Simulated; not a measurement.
**(Si,Ti)O2: TiO$_{8}$Si$_{3}$**

A 24-atom cell of (Si,Ti)O2 started in the tetragonal zirconia type structure, site fractions Si 0.750, Ti 0.250, short-range order -0.11 among the nearest mixed sites of the first mixed sublattice (0 is random, a negative value favours unlike neighbours), space group P2/c at the end, reached from a start without symmetry (P1). The relaxed cell is no longer of the zirconia type, with its eightfold cations: each Si and Ti ends with six O neighbours.

All values below come from PBE (plane waves to 420 eV, PAW). Scalar-relativistic, without spin–orbit coupling; the runs are not spin-polarised; PBE gaps are too small against experiment. Its k-point mesh 5×5×2, Fermi–Dirac width 0.01 eV.

The volume per atom comes out as 8.52 Å³ and the O–Si bonds (within 1.22 times the sum of covalent radii) is 1.816 Å on average, from 1.768 to 1.890 (36). The O–Ti bonds (within 1.22 times the sum of covalent radii) is 1.948 Å on average, from 1.912 to 2.014 (12). The PBE gap over the mesh and listed points off it comes out as 2.44 eV.

```
CELL_PARAMETERS angstrom
      3.03764     2.95604     0.00029
     -3.32192     3.23843    -0.00010
     -0.00057     0.00032    10.39743
ATOMIC_POSITIONS crystal
  Si 0.49665 0.99959 0.29465
  Si 0.49654 0.99959 0.80108
  Ti 0.99667 0.49964 0.20264
  Si 0.99655 0.49956 0.70550
  Si 0.99650 0.99962 0.04017
  Ti 0.99662 0.99956 0.54304
  Si 0.49657 0.49960 0.94461
  Si 0.49660 0.49956 0.45104
  O  0.23464 0.85091 0.17762
  O  0.23113 0.82383 0.69082
  O  0.75864 0.14822 0.17760
  O  0.76201 0.17529 0.69082
  O  0.27841 0.81469 0.42693
  O  0.26784 0.82669 0.93119
  O  0.71478 0.18442 0.42693
  O  0.72532 0.17249 0.93118
  O  0.23115 0.32384 0.05487
  O  0.23459 0.35090 0.56808
  O  0.76203 0.67531 0.05488
  O  0.75859 0.64820 0.56809
  O  0.27842 0.31469 0.31876
  O  0.26782 0.32667 0.81450
  O  0.71481 0.68443 0.31877
  O  0.72530 0.67248 0.81451
```
